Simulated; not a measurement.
(Ga,In)(As,P) alloys, zinc blende start, 16-atom cells

Cells and atoms relaxed. Order is of the Ga/In sites alone (0 random, negative unlike neighbours favoured); cells of high symmetry are ordered arrangements. A value near 0 in the first shell doesn't make so small a cell random: in (2), (3) and (4) the second shell has -0.60 on the Ga/In sites, and in (2) it has -0.33 on the As/P sites. Such order can shift gaps and enthalpies, so the small gap and high enthalpy of (3) shouldn't be read as those of a random alloy of its composition. Cell (6) has its As and P clustered, which the order column doesn't show; (5) and (7) are equivalent arrangements. Sheared cells and those that changed their type are left out. Enthalpies are against the four binaries in the zinc blende type, each weighted by the product of its two site fractions (GaAs by that of Ga times that of As). The same composition can also be split into more GaP and InAs with less GaAs and InP, or the reverse, which would shift the enthalpies.

Method: PBE (plane waves to 420 eV, PAW). Scalar-relativistic, without spin–orbit coupling; PBE gaps are too small against experiment, and in InAs PBE even puts the s-like conduction level below the top of the valence band. The gaps of 0.03 to 0.05 eV in (2) to (4) may therefore be small splittings between inverted bands rather than ordinary gaps. Band edges are sampled on a 4×4×4 k-mesh, so gaps this small don't tell a semiconductor from a semimetal.

```
site fractions                             space group  order in the first shell  volume (Å³/atom)  mixing enthalpy (meV a site of the first mixed sublattice)  PBE gap (eV)
-----------------------------------------  -----------  ------------------------  ----------------  ----------------------------------------------------------  ------------
(1) Ga 0.125, In 0.875, As 0.125, P 0.875          R3m                     -0.14             26.09                                                          37          0.27
(2) Ga 0.375, In 0.625, As 0.750, P 0.250           P1                     -0.07             26.58                                                          64          0.03
(3) Ga 0.625, In 0.375, As 0.500, P 0.500           P1                     -0.07             24.37                                                         101          0.03
(4) Ga 0.625, In 0.375, As 0.750, P 0.250           P1                     -0.07             25.13                                                          68          0.05
(5) Ga 0.875, In 0.125, As 0.500, P 0.500           Cm                     -0.14             22.94                                                          60          0.43
(6) Ga 0.875, In 0.125, As 0.500, P 0.500         Imm2                     -0.14             22.94                                                          49          0.46
(7) Ga 0.875, In 0.125, As 0.500, P 0.500           Cm                     -0.14             22.94                                                          60          0.43
```
